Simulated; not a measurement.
**LiF: response to strain**

Consider LiF in the rock salt structure (space group Fm-3m, No. 225; a = 4.008 Å).

Strains are applied to the cell and any free atomic positions relax.

Computed with an electronic-structure code, PBEsol, PAW, cutoff 420 eV, no spin-orbit coupling.

| isotropic strain (%) | pressure (GPa) |
|---|---|
| -3 | 8.0 |
| -1 | ? |
| -0.5 | 1.1 |
| 0 | 0.0 |
| 0.5 | -1.1 |
| 1 | -2.0 |
| 2 | -3.8 |
| 2.5 | -4.6 |
| 3 | -5.3 |

Problem. Fit P = P₀ − Bδ + Cδ² with δ = (1 + ε)³ − 1 to the rows shown and predict the withheld row.

Solution. Least squares on the printed values gives P₀ = 0.0 GPa, B = 74.6 GPa, C = 192 GPa (largest residual 0.1 GPa); this predicts 2.4 GPa, and the run gives 2.3 GPa, in agreement.

No phonon test of stability was made.
